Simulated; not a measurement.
```yaml
crystal:
  lattice:
    - [0.00000, 5.50837, 5.50837]
    - [5.50689, 0.00029, 5.50808]
    - [5.50689, 5.50808, 0.00029]
  atoms:
    - { symbol: Ga, position: [0.00000, 0.99976, 0.00024] }
    - { symbol: Ga, position: [0.00017, 0.99983, 0.49983] }
    - { symbol: Al, position: [0.99976, 0.50024, 0.00024] }
    - { symbol: Ga, position: [0.00000, 0.50024, 0.49976] }
    - { symbol: Ga, position: [0.50000, 0.99976, 0.00024] }
    - { symbol: Ga, position: [0.50017, 0.99983, 0.49983] }
    - { symbol: Al, position: [0.49976, 0.50024, 0.00024] }
    - { symbol: Ga, position: [0.50000, 0.50024, 0.49976] }
    - { symbol: P, position: [0.12477, 0.12582, 0.12465] }
    - { symbol: P, position: [0.12501, 0.12499, 0.62499] }
    - { symbol: P, position: [0.12552, 0.62448, 0.12448] }
    - { symbol: P, position: [0.12477, 0.62465, 0.62582] }
    - { symbol: P, position: [0.62477, 0.12582, 0.12465] }
    - { symbol: P, position: [0.62501, 0.12499, 0.62499] }
    - { symbol: P, position: [0.62552, 0.62448, 0.12448] }
    - { symbol: P, position: [0.62477, 0.62465, 0.62582] }
```

The mixing enthalpy is taken against the end members in the zinc blende type, relaxed in the same cell and mesh.

These are PBE (plane waves to 420 eV, PAW) values and carry that method's errors. No spin–orbit coupling; PBE gaps are too small against experiment. Its k-point mesh 4×4×4, Fermi–Dirac width 0.01 eV.

Q: Give the composition and order of this alloy cell, and its volume, bond lengths, mixing enthalpy and gap.

A: A 16-atom cell of (Al,Ga)P started in the zinc blende structure, site fractions Al 0.250, Ga 0.750, short-range order -0.11 in the first shell of the mixed sites (0 is random, a negative value favours unlike neighbours), space group Amm2 at the end, an ordered arrangement that its symmetry holds.
The volume per atom comes out as 20.88 Å³ and the Ga–P bonds is 2.386 Å on average, from 2.386 to 2.387 (24). The Al–P bonds is 2.381 Å on average, from 2.380 to 2.381 (8) and the mixing enthalpy per site of the mixed sublattice is 4 meV. The departure of the mean lattice parameter from Vegard's line comes out as under 0.15 %, inside the noise of the relaxations and the PBE gap over the mesh and listed points off it comes out as 1.55 eV.
